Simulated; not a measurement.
Unnamed-code run on Pt3Ti (P4mm, 4 atoms in the cell): self-consistent single point.

Level of theory: PBE, harder PAW files (source: dft) (plane waves; the unnamed code).

```xyz
4
Lattice="3.9396 0.0000 0.0000 0.0000 3.9396 0.0000 0.0000 0.0000 3.9396" Properties=species:S:1:pos:R:3 pbc="T T T"
Ti     0.0000     0.0000     0.0500
Pt     0.0000     1.9698     1.9698
Pt     1.9698     0.0000     1.9698
Pt     1.9698     1.9698     0.0000
```

Reference input (self-consistent single point, DFT, PBE, plane waves, PAW files): basis.ecutwfc = 420 eV; kpoints.mp_grid.grid = 7 7 7; hamiltonian.xc = pbe; hamiltonian.pseudopotentials = {kind: paw} (the program's default PAW files); scf.occupations.method = gaussian; scf.occupations.width = 0.1 eV. This run's input differs from it in these lines:

Unnamed-code input:
```diff
@@ -11,3 +11,3 @@
 basis:
-  ecutwfc: 420.0
+  ecutwfc: 890.0
 kpoints:
@@ -16,3 +16,3 @@
   xc: pbe
-  pseudopotentials: { kind: paw }
+  pseudopotentials: { kind: paw, source: dft }
 scf:
```

Output (repeated stretches shortened):

```
SCF iter   1: F=—  HF=-40162.420403 eV  |F-HF|=—  |Δ(HF+E_count)|=         —  Δρ=1.54e-1  dr2=2.13e1  ethr=3.10e-3  ⟨swp⟩=4.0  Hψ=4827  notcnv=0
all-band conjugate gradients solve this SCF's bands
preconditioner: auto → Kerker (q_TF=auto, 2.763 Å⁻¹)
SCF iter   2: F=—  HF=-40160.066556 eV  |F-HF|=—  |Δ(HF+E_count)|=    2.35e0  Δρ=7.58e-2  dr2=4.69e0  ethr=3.10e-3  ⟨swp⟩=2.0  Hψ=2792  notcnv=0  defer=45
   [... lines left out ...]
SCF iter   5: F=—  HF=-40159.405023 eV  |F-HF|=—  |Δ(HF+E_count)|=   9.44e-4  Δρ=9.72e-4  dr2=5.41e-4  ethr=3.54e-6  ⟨swp⟩=2.2  Hψ=2765  notcnv=0  defer=44
SCF iter   6: F=—  HF=-40159.405064 eV  |F-HF|=—  |Δ(HF+E_count)|=   4.16e-5  Δρ=2.57e-4  dr2=4.83e-5  ethr=8.20e-7  ⟨swp⟩=1.0  Hψ=1556  notcnv=0  defer=44
SCF iter   7: F=—  HF=-40159.405051 eV  |F-HF|=—  |Δ(HF+E_count)|=   1.27e-5  Δρ=3.62e-5  dr2=6.42e-7  ethr=7.32e-8  ⟨swp⟩=1.6  Hψ=1619  notcnv=0  defer=44
SCF iter   8: F=-40159.405051 eV  HF=-40159.405051 eV  |F-HF|=3.99e-8  |Δ(HF+E_count)|=   6.46e-8  Δρ=7.03e-6  dr2=5.60e-8  ethr=1.52e-10  ⟨swp⟩=9.7  Hψ=7409  notcnv=0
SCF 1 converged in 8 iterations: F = -40159.405051 eV  dr2 = 5.60e-8
Free energy (F): -40159.405051 eV
Internal energy: -40159.397788 eV  (E = F + TS)
E sigma→0 (E₀):  -40159.401419 eV
Entropy (-TS):   -0.007264 eV (-1.816 meV/atom)
Fermi energy:    21.740659 eV
--- Forces (eV/Å), atoms counted from 1 ---
  atom   1  Ti    -0.00000000     0.00000000    -0.20131072
  atom   2  Pt     0.00000000     0.00000000     0.07855139
  atom   3  Pt    -0.00000000     0.00000000     0.07855139
  atom   4  Pt    -0.00000000     0.00000000     0.04419682
--- Stress (GPa, compression-positive) ---
        1.676076       0.000000       0.000000
        0.000000       1.676076       0.000000
        0.000000       0.000000       1.711754
  P = ⅓ Tr σ = 1.6880 GPa (16.880 kbar)
  The stress holds the Pulay correction. Without it, at fixed plane waves, as pw.x and ABINIT print it: P = 1.6846 GPa
```

The run converged in 8 iterations. Against the reference run the pressure goes from 1.59 to 1.69 GPa and the largest force hardly changes (0.200 to 0.201 eV/Å).

The starting cell has typed, rounded lattice constants, without a prior relaxation at this level. Its lattice was rescaled by up to half a per cent. One atom was moved a little off its site on purpose. Spin polarisation is off. The unnamed code's pressure includes its estimate of the finite-basis (Pulay) stress.
